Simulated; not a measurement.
Cu, response to strain

Base system: Cu in the fcc (Cu type) structure (space group Fm-3m, No. 225; relaxed with 0.1 eV smearing).

```yaml
crystal:
  lattice:
    - [0.00000, 1.81494, 1.81494]
    - [1.81494, 0.00000, 1.81494]
    - [1.81494, 1.81494, 0.00000]
  atoms:
    - { symbol: Cu, position: [0.00000, 0.00000, 0.00000] }
```

Cartesian axes are those of the cell as printed.

Strains are applied to the cell and any free atomic positions relax; under biaxial strain the out-of-plane vector relaxes too.

Level of theory: PBE/PAW, without spin-orbit coupling.

Candidates:
(a) biaxial strain +2.50 %, plane normal [111], relaxed out of plane
(b) biaxial strain +0.83 %, plane normal [111], relaxed out of plane
(c) biaxial strain +0.42 %, plane normal [111], relaxed out of plane

Problem. Order them by out-of-plane strain, lowest first.

Solution. (a) biaxial strain +2.50 %, plane normal [111], relaxed out of plane (-1.83 %), (b) biaxial strain +0.83 %, plane normal [111], relaxed out of plane (-0.61 %), (c) biaxial strain +0.42 %, plane normal [111], relaxed out of plane (-0.31 %)

Whether these cells are dynamically stable was not tested. The final runs are not spin-polarised.
